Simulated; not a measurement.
Defect: interstitial Li in TiO2 (Pbcn), charge state +1. The step: Li moves alone to another site; the atom moves 2.77 Å along (0.00, 0.23, -0.50) of the unit cell; the moving atom starts with neighbours 2 O at 1.95, 2 O at 1.97, 2 O at 2.01; 2 Ti at 2.49 Å and ends with 2 O at 1.95, 2 O at 1.97, 2 O at 2.01; 2 Ti at 2.49 Å. A PBE band (plane-wave PAW, the Γ point alone, 96 host sites, 121 SCF runs with any check of the saddle's order, static, no finite-size correction) gives a forward barrier of 1.10 eV. The program found a first-order saddle point. The charge state is imposed; whether it is stable for some Fermi level was not computed. Sites that were not tried may lie lower.

Single points at the band's start and saddle point can refine it. Rough cost of one point, in units of the band's mean SCF on the same machine:

```json
[
 {"Level": "PBE, a 2×2×2 k-point mesh shifted by half a step", "Cost of one point": "about 8"},
 {"Level": "r2SCAN at 500 eV, the Γ point alone", "Cost of one point": "about 3"}
]
```

Q: Which of these move the barrier by more than 0.1 eV, and how far does each move it?

A: Not one does. PBE, a 2×2×2 k-point mesh shifted by half a step: 0.00 eV; r2SCAN at 500 eV, the Γ point alone: +0.06 eV. Each functional is compared with PBE at the same k-points.

The program is a code for electronic structure.
